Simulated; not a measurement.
**Hypothetical rock salt ZnSe: response to strain**

Base system: ZnSe in the rock salt structure (space group Fm-3m, No. 225; a = 5.2711 Å; a hypothetical phase, not in the database extracts checked; relaxed with 0.1 eV smearing). Axes: x, y, z lie along the cube axes.

Strains are applied to the cell and any free atomic positions relax; under biaxial strain the out-of-plane vector relaxes too.

Levels (PAW): PBEsol (420 eV, without spin-orbit coupling); r2SCAN (500 eV, no spin-orbit coupling).

Pressures by level, all at the geometries relaxed with PBEsol:

```csv
case,PBEsol,r2SCAN
base,0.0 GPa,2.2 GPa
"biaxial strain +2.03 %, plane normal [001], relaxed out of plane",-1.8 GPa,___
uniaxial strain ε_xx = +0.75 %,-0.6 GPa,___
tensor shear ε_xz = +1.95 %,0.0 GPa,2.2 GPa
"strain tensor (xx, yy, zz, yz, xz, xy) = (+1.04, −0.10, −1.24, −0.05, +1.29, −1.38) %",0.3 GPa,___
```

### Question
Complete the table.

### Answer

- biaxial strain +2.03 %, plane normal [001], relaxed out of plane, r2SCAN: 0.2 GPa
- uniaxial strain ε_xx = +0.75 %, r2SCAN: 1.6 GPa
- strain tensor (xx, yy, zz, yz, xz, xy) = (+1.04, −0.10, −1.24, −0.05, +1.29, −1.38) %, r2SCAN: 2.6 GPa

Single points use the geometry relaxed with PBEsol. Their cutoffs differ, which shifts pressures a little. Stability against distortions was not tested. The base started in Pnma and relaxed to Fm-3m at this level. The final runs are not spin-polarised.
